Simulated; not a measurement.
Take Au in the fcc (Cu type) structure (space group Fm-3m, No. 225; a = 4.0834 Å) as the base.

Modification: Cu replaces 75.0 % of the Au, ordered in a cell of 4 atoms (starting symmetry Pm-3m) and fully relaxed.

The other end (x = 1) is Cu in the fcc (Cu type) structure (space group Fm-3m, No. 225): 11.32 Å³/atom, gap zero.

Levels (PAW): PBEsol (420 eV, no SOC); r2SCAN (500 eV, no SOC).

The geometry is relaxed with PBEsol.

```
Property          Result
---------------  -------
PBEsol pressure  0.0 GPa
```

Task: Predict the pressure from r2SCAN.

Result: The pressure goes from zero to 2.9 GPa.

Single points use the geometry relaxed with PBEsol. Their cutoffs differ, which shifts pressures a little. Each cell is one ordered arrangement of few atoms, which overstates ordering effects compared with a random alloy. Stability against distortions was not tested. All final runs are without spin polarisation.
